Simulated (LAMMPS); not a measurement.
SiC (zinc blende) at 2610 K and zero pressure, started from the crystal, with several potentials, in cells of their own sizes.

Interatomic potentials used:
- MEAM SiC.meam: classical MD, pair style meam, file SiC.meam (LAMMPS)
- SiC.edip: classical MD, pair style edip/multi, file SiC.edip (LAMMPS)
- SiC.gw: classical MD, pair style gw, file SiC.gw (LAMMPS)
- SiC.vashishta: classical MD, pair style vashishta, file SiC.vashishta (LAMMPS); P. Vashishta, R. K. Kalia, A. Nakano, and J. P. Rino. J. Appl. Phys. 101, 103515 (2007).
- SiCGe.tersoff-Si(D)-C: classical MD, pair style tersoff, file SiCGe.tersoff (SiCGe.tersoff-Si(D)-C) (LAMMPS); Tersoff, Phys Rev B, 39, 5566 (1989)
- SiC_1994.tersoff: classical MD, pair style tersoff, file SiC_1994.tersoff (LAMMPS); Tersoff, Phys Rev B, 49, 16349 (1994)
- SiC_Erhart-Albe.tersoff: classical MD, pair style tersoff, file SiC_Erhart-Albe.tersoff (LAMMPS); Erhart and Albe, Phys Rev B, 71, 035211 (2005)

```json
[
 {"potential": "SiC.edip", "state": "crystal; no diffusion seen in 30 ps", "volume": "11.074 ± 0.001 Å³/atom", "first peak of g(r), C-Si": "1.92 Å, height 6.7", "coordination number of C by Si": "4.00 (counted to 2.78 Å)", "mean phonon frequency": "18.0 THz", "rough cost (ms per atom and simulated ps)": "3 to 10"},
 {"potential": "MEAM SiC.meam", "state": "crystal; no diffusion seen in 21 ps", "volume": "11.328 ± 0.001 Å³/atom", "first peak of g(r), C-Si": "1.93 Å, height 9.1", "coordination number of C by Si": "4.00 (counted to 2.70 Å)", "mean phonon frequency": "24.6 THz", "rough cost (ms per atom and simulated ps)": "3 to 10"},
 {"potential": "SiC.gw", "state": "crystal; no diffusion seen in 30 ps", "volume": "10.558 ± 0.003 Å³/atom", "first peak of g(r), C-Si": "1.90 Å, height 6.5", "coordination number of C by Si": "3.99 (counted to 2.50 Å)", "mean phonon frequency": "16.9 THz", "rough cost (ms per atom and simulated ps)": "10 to 30"},
 {"potential": "SiCGe.tersoff-Si(D)-C", "state": "crystal; no diffusion seen in 30 ps", "volume": "11.169 ± 0.002 Å³/atom", "first peak of g(r), C-Si": "1.91 Å, height 7.0", "coordination number of C by Si": "4.00 (counted to 2.90 Å)", "mean phonon frequency": "21.2 THz", "rough cost (ms per atom and simulated ps)": "3 to 10"},
 {"potential": "SiC_1994.tersoff", "state": "crystal; no diffusion seen in 30 ps", "volume": "10.9881 ± 0.0008 Å³/atom", "first peak of g(r), C-Si": "1.91 Å, height 7.5", "coordination number of C by Si": "4.00 (counted to 2.70 Å)", "mean phonon frequency": "22.7 THz", "rough cost (ms per atom and simulated ps)": "3 to 10"},
 {"potential": "SiC_Erhart-Albe.tersoff", "state": "crystal; no diffusion seen in 30 ps", "volume": "11.200 ± 0.001 Å³/atom", "first peak of g(r), C-Si": "1.92 Å, height 7.0", "coordination number of C by Si": "4.00 (counted to 2.94 Å)", "mean phonon frequency": "20.4 THz", "rough cost (ms per atom and simulated ps)": "1 to 3"},
 {"potential": "SiC.vashishta", "state": "crystal; no diffusion seen in 30 ps", "volume": "11.365 ± 0.002 Å³/atom", "first peak of g(r), C-Si": "1.89 Å, height 6.1", "coordination number of C by Si": "4.01 (counted to 2.86 Å)", "mean phonon frequency": "16.1 THz", "rough cost (ms per atom and simulated ps)": "10 to 30"}
]
```

Costs are rough: whole-run CPU time with set-up and analysis, from shared machines, in bands a factor of about three wide.

Caution (all rows): a run this short can hold a crystal over, or a liquid under, the potential's own melting point, which these runs don't give.

States go by the mean squared displacement: a species diffuses where it passes 1.5 Å², still rises and gives D over 1e-6 cm²/s; a crystal has left its structure where atoms lie 0.35 Å off their sites on average or a cubic box changes its shape by 3 %, or the axial ratios of another lie 8 % off the starting cell's, which the potential's own relaxation can also do.

Uncertainties are statistical and leave out the potential's own error.
